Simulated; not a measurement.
**TiC: energy against strain**

TiC (rock salt, Fm-3m, 10.170 Å³/atom and stress up to 0.01 GPa in the relaxed cell, cube axes along x, y and z) under a strain ε along a cube axis (axis z), the other axes held. PBE in a plane-wave DFT program (PAW, default set), 420 eV, 23×23×23 Γ-centred mesh, Fermi-Dirac smearing 0.10 eV; ions are relaxed, or left where forces stay under 0.02 eV/Å, within the symmetry of each cell.

Here s stands for strain and y for E less E0.

```csv
strain (%),E less E0 (meV/atom)
-3.00,?
-1.50,3.82
-1.00,1.66
-0.50,0.40
0.00,0.00
0.50,0.41
1.00,1.58
1.50,3.47
```

Fit y against s with a parabola, and predict the withheld value at s = -3.00.

Least squares gives y = 0.000 - 0.0857·s + 1.6200·s². Residuals (row less fit): 0.046, -0.046, -0.048, 0.000, 0.048, 0.046, -0.046; standard error 0.057 (degrees of freedom: 4). Twice the quadratic coefficient over the volume, 2 × 1.6200 meV × 10⁴ × 0.1602 / 10.170 Å³, is the elastic constant C11 = about 510 GPa. At the withheld row, y = 0.000 - 0.0857 × (-3.0) + 1.6200 × (-3.0)² = 14.837 meV/atom. The calculation gives 16.24 meV/atom, 1.403 meV/atom above the prediction (8.6 % of the range of y in the table). The row lies outside the fitted rows, so this is an extrapolation. From the scatter of the fitted rows alone, a prediction at this place has a standard error of 0.219 meV/atom, so the miss is 6.4 times that.

A polynomial of degree 3 through the 12 other runs of the series gives 16.19 there, so most of the miss is curvature that the fit leaves out. In a metal these values are sensitive to mesh and smearing; energies are taken to zero smearing, stresses follow the free energy. The runs aren't spin-polarised. Rows are the converged runs of the series near zero and its far end; series whose fitted rows scatter by over a few per cent of the range, as at a crossing or softening among them, aren't shown in this form, nor equations of state whose B0' disagrees with the runs' pressures. Most that stay on the fit to the last digits aren't either.
